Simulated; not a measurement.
We consider brucite Mg(OH)2 (model structure), described by HSE06-D3(BJ) (plane waves, PAW).

Rigid layers of the crystal as relaxed at this level are moved apart or together:

```tsv
run	k mesh	layer repeat (Å)	energy against free layers (meV/Å²)	gap on the mesh (eV)
1	12×12×8	4.57	-41.79	6.579
2	12×12×8	4.77	-40.14	6.266
3	12×12×8	5.17	-31.53	5.673
4	12×12×6	5.77	-19.12	5.022
5	12×12×6	7.77	-3.69	4.330
```

The lowest energy of these points lies at a layer repeat of 4.57 Å, the shortest one run, so the points don't bracket the minimum.

A model structure was made by putting elements into a prototype or built by hand; here it ended with the formula and space group of a phase in our tables.
